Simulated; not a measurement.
Starting structure for CH4 on the (0001) surface of 4H silicon carbide (H on every top atom; a constructed slab, bottom: 1 H on 1 bottom sites), one in a cell of 33 Å², started at the site 'top H'.

Host crystal: 4H silicon carbide, with a band gap (PBE, scalar-relativistic without spin-orbit coupling).

```xyz
45
Lattice="6.1882 0.0000 0.0000 -3.0941 5.3591 0.0000 0.0000 0.0000 30.0000" Properties=species:S:1:pos:R:3 pbc="T T T"
C      0.0000     0.0000    10.7097
C     -1.5470     2.6796    10.7097
C      3.0941     0.0000    10.7097
C      1.5470     2.6796    10.7097
Si     1.5470     0.8932    11.3439
Si     0.0000     3.5727    11.3439
Si     4.6411     0.8932    11.3439
Si     3.0941     3.5727    11.3439
C      1.5470     0.8932    13.2432
C      0.0000     3.5727    13.2432
C      4.6411     0.8932    13.2432
C      3.0941     3.5727    13.2432
Si     0.0000     0.0000    13.8752
Si    -1.5470     2.6796    13.8752
Si     3.0941     0.0000    13.8752
Si     1.5470     2.6796    13.8752
C      0.0000     0.0000    15.7706
C     -1.5470     2.6796    15.7706
C      3.0941     0.0000    15.7706
C      1.5470     2.6796    15.7706
Si     0.0000     1.7864    16.4084
Si    -1.5470     4.4659    16.4084
Si     3.0941     1.7864    16.4084
Si     1.5470     4.4659    16.4084
C      0.0000     1.7864    18.3117
C     -1.5470     4.4659    18.3117
C      3.0941     1.7864    18.3117
C      1.5470     4.4659    18.3117
Si     0.0000     0.0000    18.9297
Si    -1.5470     2.6796    18.9297
Si     3.0941     0.0000    18.9297
Si     1.5470     2.6796    18.9297
H      0.0000     0.0000     9.6073
H     -1.5470     2.6796     9.6073
H      3.0941     0.0000     9.6073
H      1.5470     2.6796     9.6073
H      0.0000     0.0000    20.4290
H     -1.5470     2.6796    20.4290
H      3.0941     0.0000    20.4290
H      1.5470     2.6796    20.4290
C     -1.5470     2.6796    22.7090
H     -0.5170     2.6796    22.3490
H     -2.0620     3.5716    22.3490
H     -2.0620     1.7876    22.3490
H     -1.5470     2.6796    23.7990
```

Computed with PBE with D3(BJ) dispersion (plane waves to 420 eV, PAW).

Slab: 45 atoms, 10.8 Å thick at the start with caps and adatoms under the adsorbate (thin: gaps and levels are the slab's own); k 4x4x1, smearing 0.01 eV, dipole-corrected; 20 atoms held, the rest relaxed; held to the start's symmetry, so lower structures may exist; no spin, no spin-orbit, no U. Held atoms (counted from 1): 1, 2, 3, 4, 5, 6, 7, 8, 9, 10, 11, 12, 13, 14, 15, 16, 33, 34, 35, 36.

### Question
Which atoms move most when this structure relaxes, how far, and what energy is gained?

### Answer
the energy falls by 0.095 eV. At the end no host atom lies within bonding distance. In D3-corrected PBE it is, or lies within 0.03 eV of, the lowest of the starts that converged. Moves over a fifth of the largest (Å, atoms counted from 1):

```
atom     Δx     Δy    Δz
----  -----  -----  ----
H45    0.00   0.00  0.50
C41    0.00   0.00  0.49
H42    0.00  -0.01  0.48
H43    0.01   0.01  0.48
H44   -0.01   0.00  0.48
```

Path of the relaxation:

| step | E − E_final (eV) |
|---|---|
| 1 | 0.095 |
| 2 | 0.020 |
| 3 | 0.007 |
| 4 | 0.001 |
| 5 | 0.000 |
| 6 | 0.000 |
